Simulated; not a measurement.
Take TiB2 (space group P6/mmm, No. 191) as the base.

```
CELL_PARAMETERS angstrom
      3.03199     0.00000     0.00000
     -1.51599     2.62578     0.00000
      0.00000     0.00000     3.22437
ATOMIC_POSITIONS crystal
  Ti 0.00000 0.00000 0.00000
  B  0.33333 0.66667 0.50000
  B  0.66667 0.33333 0.50000
```

Cartesian axes are those of the cell as printed.

All numbers come from plane-wave PAW DFT at the PBE level (unnamed code 420 eV), no SOC.

Strains are applied to the cell and any free atomic positions relax; under biaxial strain the out-of-plane vector relaxes too; under stress the whole cell relaxes.

One change was made to it. Results:

| quantity | base | after |
|---|---|---|
| volume per atom | 8.56 Å³ | 8.67 Å³ |
| band gap | zero | zero |

Q: What was done to the base?
(A) uniaxial stress, 0.5 GPa compression along z
(B) biaxial strain +2.07 %, plane normal [001], relaxed out of plane
(C) biaxial strain +0.84 %, plane normal [001], relaxed out of plane
(D) isotropic strain +3.48 %
(E) tensor shear ε_yz = +0.79 %

A: C, biaxial strain +0.84 %, plane normal [001], relaxed out of plane. For comparison, the volume per atom in the other runs: uniaxial stress, 0.5 GPa compression along z gives 8.55 Å³; isotropic strain +3.48 % gives 9.48 Å³; biaxial strain +2.07 %, plane normal [001], relaxed out of plane gives 8.83 Å³; tensor shear ε_yz = +0.79 % gives 8.56 Å³.

Without a gap, meshes like the base's 18×18×14 leave anisotropic stresses uncertain by several tenths of a GPa, and small strain energies with them. Beyond what the load breaks, stability against distortions was not tested. All final runs are without spin polarisation.
